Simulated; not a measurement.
SiC: carrier doping

Start from SiC in the zinc blende structure (space group F-43m, No. 216; a = 4.356 Å).

Carriers are added at fixed cell with a uniform background; the Fermi–Dirac width is that of 300 K.

Calculations: r2SCAN (PAW, no SOC).

Notes on the quantities. Fermi level from band edge: Fermi level relative to the doped band's edge (positive inside the band; to 0.05 eV).

| electron density (10^21 cm⁻³) | Fermi level from band edge (eV) |
|---|---|
| 0.5 | 0.35 |
| 1 | 0.50 |
| 1.5 | ? |
| 2 | 0.75 |

**Question.** Fit E_F = C n^s, fitted as a line in log–log form (a parabolic band gives s = 2/3) to the rows shown and predict the withheld row.

**Answer.** Least squares on the printed values gives C = 0.51 eV, s = 0.55 (largest residual 0.01 eV); this predicts 0.64 eV, and the run gives 0.65 eV, in agreement.

Carriers are added with a uniform compensating background; total energy and stress of such cells depend on the potential's zero and are not compared; many-body gap narrowing is missing at this level. No phonon test of stability was made.
